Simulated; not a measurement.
## Smallest direct gap on the k points sampled of ScAlMgO₄ (R3m, No. 160, 7 atoms in the cell; start mp-1221961) at several levels of theory

No measured value is used here.

```csv
level (code),value (eV)
LDA,4.32
PBEsol,…
r²SCAN,5.12
dielectric-dependent PBEsol hybrid,6.91
HSE06,6.10
PBE0,6.83
r²SCAN0,…
```

Fill in the missing entries.


- PBEsol, value (eV): 4.30
- r²SCAN0, value (eV): 7.27

Computed values are for a static lattice.  The dielectric-dependent PBEsol hybrid took an exact-exchange fraction of 0.270 (1/ε∞ as computed). Values are at the PBEsol cell. Cutoffs and k meshes differ between the levels. The program's density-functional and Hartree–Fock values are scalar-relativistic unless marked +SOC, with PAW data made under PBE.

The cell is an ordered model with Mg and Al in separate layers. Real ScAlMgO₄ crystals are R-3m, with Mg and Al mixed on one site.
